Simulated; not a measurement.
We look at the surface energy of the Ru(0001) slab, the mean of its two faces. Reaction: 8 Ru (hcp) → cell A.

Cell A: a slab of Ru (hcp, P6₃/mmc) cut along (0001), 8 atoms, hexagonal cell of 2.72 Å (6.4 Å²), symmetry P-3m1, 14.9 Å thick under 16 Å of vacuum, in-plane vectors held at the crystal's; planes from bottom to top: Ru × 8; all atoms within 0.5 Å of the crystal's sites, so no reconstruction; spin state with PBE: run without spin, k-point mesh 20×20×1.
```
CELL_PARAMETERS angstrom
      2.72180     0.00000     0.00000
      1.36090     2.35714     0.00000
      0.00000     0.00000    31.10286
ATOMIC_POSITIONS crystal
  Ru 0.66667 0.66667 0.26066
  Ru 0.00000 0.00000 0.32701
  Ru 0.66667 0.66667 0.39628
  Ru 0.00000 0.00000 0.46552
  Ru 0.66667 0.66667 0.53448
  Ru 0.00000 0.00000 0.60372
  Ru 0.66667 0.66667 0.67299
  Ru 0.00000 0.00000 0.73934
```

Reference: Ru (hcp, P6₃/mmc), 2 atoms in the cell, a perfect crystal on lattice vectors that match the other cells'; spin state with PBE: run without spin, k-point mesh 20×20×11 on the run's own vectors.

All numbers come from an electronic-structure code, plane waves with PAW, its PAW set soft_1, cutoff 420 eV, 500 eV for r2SCAN. The structures are at rest with PBE, within the held lattices; other levels are single points on them. Neutral cells; Fermi-Dirac smearing of at most 0.10 eV in the solids, energies taken to zero width. The lattices are those relaxed with PBE, so at other levels the solids can be strained, which adds to the spread. A dispersion term (D3(BJ), or D4 for r2SCAN) was computed beside these levels and is taken off wherever the name lacks it. Static lattices, no vibrational contributions. The structures are the rest points that the relaxations reached, not proven lowest. Values are for these cell sizes.

Question: Predict the value from r2SCAN.

Answer: 2.85 J/m², for 8 Ru (hcp) → cell A.

Question: List the value from PBE+D3(BJ) and r2SCAN+D4 and say how far these two and r2SCAN part.

Answer: 
| Functional | value (J/m²) | less r2SCAN |
|---|---|---|
| PBE+D3(BJ) | 3.45 | 0.60 |
| r2SCAN+D4 | 3.09 | 0.24 |

These three levels span 0.60 J/m²; PBE without dispersion is not among them and lies lower than r2SCAN. The span runs from r2SCAN (2.85) to PBE+D3(BJ) (3.45).
